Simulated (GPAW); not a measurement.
Troubleshooting GPAW: a failed run on ZrSiIr (Pnma, 12 atoms in the cell). The aim is a self-consistent single point with DFT LDA (Perdew-Wang 92), plane waves, GPAW PAW datasets LDA (gpaw-data 1.0.1).

Cell that was meant: a = 6.5692 Å, b = 3.9651 Å, c = 7.3956 Å, α = 90.00°, β = 90.00°, γ = 90.00°.

Part of the input:

```python
calc = GPAW(mode={'name': 'pw', 'ecut': 550},
            xc='LDA',
            kpts={'size': (4, 6, 3), 'gamma': True},
            occupations={'name': 'fermi-dirac', 'width': 25.0},
            nbands=-16,
            symmetry={'symmorphic': False, 'tolerance': 0.0005},
            maxiter=40)

atoms.calc = calc
```

Output (repeated stretches shortened):

```
     iter     time        total  log10-change:
                         energy   eigst   dens
iter:   1 --:--:--  -754.430274
iter:   2 --:--:--  -752.861597   -0.25  -1.16
iter:   3 --:--:--  -748.635716   -0.02  -1.21
iter:   4 --:--:--  -750.813154   -0.18  -1.50
iter:   5 --:--:--  -749.293232   -0.97  -1.74
   [... 9 lines left out ...]
iter:  15 --:--:--  -749.677364   -1.98  -2.69
iter:  16 --:--:--  -749.807169   -1.99  -2.63
iter:  17 --:--:--  -749.619585   -2.41  -2.31
iter:  18 --:--:--  -749.636608   -3.15  -2.60
iter:  19 --:--:--  -749.618361c  -2.81  -2.61
   [... lines left out ...]

Did not converge!

Here are some tips:

1) Make sure the geometry and spin-state is physically sound.
2) Use less aggressive density mixing.
3) Solve the eigenvalue problem more accurately at each scf-step.
4) Use a smoother distribution function for the occupation numbers.
5) Try adding more empty states.
6) Use enough k-points.
7) Don't let your structure optimization algorithm take too large steps.
8) Solve the Poisson equation more accurately.
9) Better initial guess for the wave functions.

See details here:

    https://gpaw.readthedocs.io/documentation/convergence.html
Traceback (most recent call last):
   [... frames left out ...]
gpaw.KohnShamConvergenceError: Did not converge!  See text output for help.
```

### Question
Diagnose the run.

### Answer
The fault is an energy in the wrong unit. GPAW reads the Fermi-Dirac width in eV, so 25.0 means a smearing of 25 eV, which spreads the electrons over all the bands in the run. The number looks like one meant in meV. To fix it, give a small width in eV, such as 0.1. The run ended unconverged after 40 iterations.

An input that runs soundly differs in these lines (not the only fix; some lines may just follow from the change or write a value another way):
```diff
-            occupations={'name': 'fermi-dirac', 'width': 25.0},
+            occupations={'name': 'fermi-dirac', 'width': 0.1},
-            maxiter=40)
+            maxiter=120)
```

With that input, the run converged in 30 iterations: free energy E − TS (from the program's reference atoms) -114.1362 eV; Fermi level (on the code's own zero) 11.28 eV; pressure -7.73 GPa; largest force (vector length) 0.131 eV/Å (DFT LDA (Perdew-Wang 92), plane waves, GPAW PAW datasets LDA (gpaw-data 1.0.1)).

On the sound input: the starting cell comes from a database of computed structures (which also holds hypothetical and non-ambient phases and stackings), without a prior relaxation at this level. Spin polarisation is off. With a pressure of about -8 GPa the cell is away from its equilibrium volume at this level.
